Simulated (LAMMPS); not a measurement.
Impacts of Si atoms on a fresh (001) slab of C (diamond structure) at 300 K, 45° from the normal (azimuth 22°), up to 40 at each energy; slab depth and time followed grow with the energy.

Level of theory: classical MD, pair style tersoff/zbl, file SiC.tersoff.zbl; code LAMMPS.

```
energy (eV)  mean depth of stopped ions (Å)
-----------  ------------------------------
200                                   0.739
300                                    2.33
750                                    4.73
1000                                   7.65
```

Task: Fit a power law, ln y = a + b ln x, to these rows (x is the first column, y the second) and predict the run at x = 500.

Result: Least squares gives a = -6.9067 and b = 1.295. At x = 500 the fit predicts 3.12 Å. The run itself gave 3.5 ± 0.4 Å, so the fit is 11 % low, within the run's error.

Caution: the (001) face starts bulk-cut, without dimer rows.

Caution: depths under zero lie above the old surface, the extra atoms can include the ion, and sites are counted after a short relaxation.

Caution: no electronic stopping, which lengthens ranges.
